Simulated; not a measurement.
Terminations of the (100) face of zinc-blende BP against the chemical potential of P. Δμ(P) runs from -0.86 eV (B-rich) to 0 (P-rich), a span set by the bulk's formation energy; reservoirs: alpha boron, black phosphorus. Values are surface energies in J/m², without vibrational terms. Labels give the top and bottom planes. The slabs are relaxed in 1×1 surface cells, which rule out dimers and other reconstructions with larger cells; other terminations than these are not in the comparison.

All values below come from PBE (plane waves to 420 eV, PAW).

Terminations: P / P (excess 1 P); B / B (excess 1 B).

Problem. Which termination is lowest at each limit, and at what surface energy?

Solution. B-rich: P / P (excess 1 P), 2.55 J/m²; P-rich: P / P (excess 1 P), 1.88 J/m².
